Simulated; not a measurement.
Subject: the formation energy of MoIr (Pmma) from the elements. Reaction: Ir (fcc) + Mo (bcc) → MoIr (Pmma). A negative value means that the right-hand side lies lower. The value is per atom of the solid.

MoIr (Pmma), 4 atoms in the cell; this is a structure built by hand that this text hasn't matched to a measured one; spin state with PBE: run without spin, k-point mesh 16×12×12 on the run's own vectors.
```
CELL_PARAMETERS angstrom
      0.00000    -2.77402     0.00000
     -4.45496     0.00000     0.00000
      0.00000     0.00000    -4.84548
ATOMIC_POSITIONS crystal
  Ir 0.00000 0.75000 0.17537
  Ir 0.00000 0.25000 0.82463
  Mo 0.50000 0.75000 0.67066
  Mo 0.50000 0.25000 0.32934
```

Ir (fcc, Fm-3m), 1 atom in the cell; spin state with PBE: run without spin, k-point mesh 26×26×26 on the run's own vectors. Conventional cell: a = b = c = 3.872 Å, α = β = γ = 90.00°.

Mo (bcc, Im-3m), 1 atom in the cell; spin state with PBE: run without spin, k-point mesh 26×26×26 on the run's own vectors. Conventional cell: a = b = c = 3.1612 Å, α = β = γ = 90.00°.

Computed with an electronic-structure code (plane waves, PAW), the program's default PAW set, cutoff 420 eV. The structures are at rest with PBE. Neutral cells; Fermi-Dirac smearing of at most 0.10 eV in the solids, energies taken to zero width. A dispersion term (D3(BJ), or D4 for r2SCAN) was computed beside these levels and is taken off wherever the name lacks it. Nuclei at rest; no vibrational terms. The runs are scalar-relativistic, without spin-orbit coupling.

Task: Estimate the value that PBE returns for this input.

Result: -0.33 eV/atom, for Ir (fcc) + Mo (bcc) → MoIr (Pmma).

The program is a first-principles code.
